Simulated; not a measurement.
**Hypothetical diamond B, thickness series**

The reference is B in the diamond structure (space group Fd-3m, No. 227; a hypothetical phase, not in the database extracts checked).

```
B
1.0
    0.00000     2.02592     2.02592
    2.02592     0.00000     2.02592
    2.02592     2.02592     0.00000
B
2
Cartesian
  1.01296   1.01296   1.01296
  0.00000   0.00000   0.00000
```

Cartesian axes are those of the cell as printed.

Free-standing slabs (2 atom(s) a layer) normal to [110] with 15 Å of vacuum; in-plane cell held at bulk.

Levels (PAW): PBE (420 eV, no spin-orbit coupling); PBEsol (420 eV, scalar-relativistic without spin-orbit coupling).

The base cell above is that of PBE; each level relaxes its own structures.

| case | shortest interatomic distance, PBE | shortest interatomic distance, PBEsol |
|---|---|---|
| 1 layer | 1.433 Å | 1.429 Å |
| 2 layers | 1.608 Å | 1.605 Å |
| 3 layers | 1.522 Å | 1.518 Å |
| 4 layers | 1.547 Å | 1.543 Å |
| 5 layers | 1.545 Å | 1.545 Å |
| 6 layers | 1.526 Å | 1.524 Å |
| 7 layers | 1.539 Å | 1.537 Å |

The two levels differ by at most about 0.004 Å. Near ties aside, they put the cases in the same order.

No phonon test of stability was made.
